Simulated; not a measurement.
# A computed series for CdGa2Se4: response to strain

The reference is CdGa₂Se₄ (space group I-4, No. 82; a = 5.8681 Å, c = 10.9788 Å). Axes: x, y, z lie along a, b, c of the conventional cell.

Strains are applied to the cell and any free atomic positions relax; under biaxial strain the out-of-plane vector relaxes too.

Computed with PBE (PAW; 420 eV plane waves; no spin-orbit coupling).

Notes on the quantities. energy relative to the base: free energy F.

```tsv
biaxial strain, plane normal [001], relaxed out of plane (%)	energy relative to the base (meV/atom)
-3	6.4
-2.25	3.5
-1.5	1.5
-0.75	?
0	0.0
```

**Question.** Fit ΔE = Aε² + Bε³ (ε in %) to the rows shown and predict the withheld row.

**Answer.** Least squares on the printed values gives A = 0.627 and B = -0.028 meV/atom (largest residual 0.0 meV/atom); this predicts 0.4 meV/atom, and the run gives 0.4 meV/atom, in agreement.

Whether these cells are dynamically stable was not tested.
